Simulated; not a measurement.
SiC: response to strain

The parent structure is SiC in the zinc blende structure (space group F-43m, No. 216; a = 4.380 Å). Axes: x, y, z lie along the cube axes.

Strains are applied to the cell and any free atomic positions relax; under biaxial strain the out-of-plane vector relaxes too; under stress the whole cell relaxes.

Level of theory: PBE (PAW; 420 eV plane waves; no spin-orbit coupling), earlier PAW set.

Candidates:
(a) uniaxial strain ε_xx = −5.14 %
(b) tensor shear ε_xy = +3.31 %
(c) biaxial strain −3.17 %, plane normal [001], relaxed out of plane
(d) uniaxial stress, 1 GPa tension along z

Notes on the quantities. energy relative to the base: free energy F.

Question: Order them by energy relative to the base, lowest first.

Answer: (d) uniaxial stress, 1 GPa tension along z (+0.1 meV/atom), (c) biaxial strain −3.17 %, plane normal [001], relaxed out of plane (+30 meV/atom), (a) uniaxial strain ε_xx = −5.14 % (+34 meV/atom), (b) tensor shear ε_xy = +3.31 % (+34 meV/atom)

Beyond what the load breaks, stability against distortions was not tested.
